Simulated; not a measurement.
TaN: pressure series

Start from TaN (space group P-6m2, No. 187; a = 2.950 Å, c = 2.898 Å).

Cell and atoms are relaxed at each pressure.

The values are results of PBE, no spin-orbit coupling, earlier PAW set, not measurements.

Notes on the quantities. enthalpy: H = E + PV relative to the base's energy.

```csv
change,enthalpy,volume per atom
base,–,10.92 Å³
pressure −2 GPa,-0.14 eV/atom,10.99 Å³
pressure −1 GPa,-0.07 eV/atom,10.95 Å³
pressure 1.8 GPa,+0.12 eV/atom,10.86 Å³
pressure 4.2 GPa,+0.28 eV/atom,10.79 Å³
pressure 9 GPa,+0.61 eV/atom,10.65 Å³
pressure 18 GPa,+1.20 eV/atom,10.41 Å³
pressure 30 GPa,+1.97 eV/atom,10.12 Å³
pressure 45 GPa,+2.90 eV/atom,9.82 Å³
pressure 60 GPa,+3.81 eV/atom,9.55 Å³
```

The mesh was chosen for an insulator and is coarse for the gapless case. Load acts through the strain it causes; cell and atoms are relaxed under it. No phonon test of stability was made. No other phases were tried under pressure. All final runs are without spin polarisation. This is not the structure that TaN has at room temperature and ambient pressure.
